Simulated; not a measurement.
**Response to strain in Mg**

Base system: Mg in the hcp (Mg type) structure (space group P6_3/mmc, No. 194; relaxed with 0.1 eV smearing).

```
CELL_PARAMETERS angstrom
      3.19522     0.00000     0.00000
     -1.59761     2.76714     0.00000
      0.00000     0.00000     5.19658
ATOMIC_POSITIONS crystal
  Mg 0.66667 0.33333 0.75000
  Mg 0.33333 0.66667 0.25000
```

Cartesian axes are those of the cell as printed.

Strains are applied to the cell and any free atomic positions relax; under biaxial strain the out-of-plane vector relaxes too.

All numbers come from PBE, no SOC.

Notes on the quantities. pressure: mean of the normal stresses, compression positive.

| case | shortest interatomic distance | pressure |
|---|---|---|
| base | 318.7 pm | 0.0 GPa |
| biaxial strain −2.00 %, plane normal [001], relaxed out of plane | 313.1 pm | 1.2 GPa |
| biaxial strain −1.50 %, plane normal [001], relaxed out of plane | 314.7 pm | 0.9 GPa |
| biaxial strain −1.00 %, plane normal [001], relaxed out of plane | 316.3 pm | 0.6 GPa |
| biaxial strain −0.50 %, plane normal [001], relaxed out of plane | [?] | [?] |
| biaxial strain +0.50 %, plane normal [001], relaxed out of plane | 318.5 pm | -0.2 GPa |
| biaxial strain +1.00 %, plane normal [001], relaxed out of plane | 318.4 pm | -0.5 GPa |
| biaxial strain +1.50 %, plane normal [001], relaxed out of plane | 318.3 pm | -0.7 GPa |
| biaxial strain +2.00 %, plane normal [001], relaxed out of plane | 318.1 pm | -0.9 GPa |
| biaxial strain +2.50 %, plane normal [001], relaxed out of plane | 318.0 pm | -1.1 GPa |

### Question
What belongs in the blanks?

### Answer

- biaxial strain −0.50 %, plane normal [001], relaxed out of plane, shortest interatomic distance: 317.9 pm
- biaxial strain −0.50 %, plane normal [001], relaxed out of plane, pressure: 0.3 GPa

Stability against distortions was not tested.
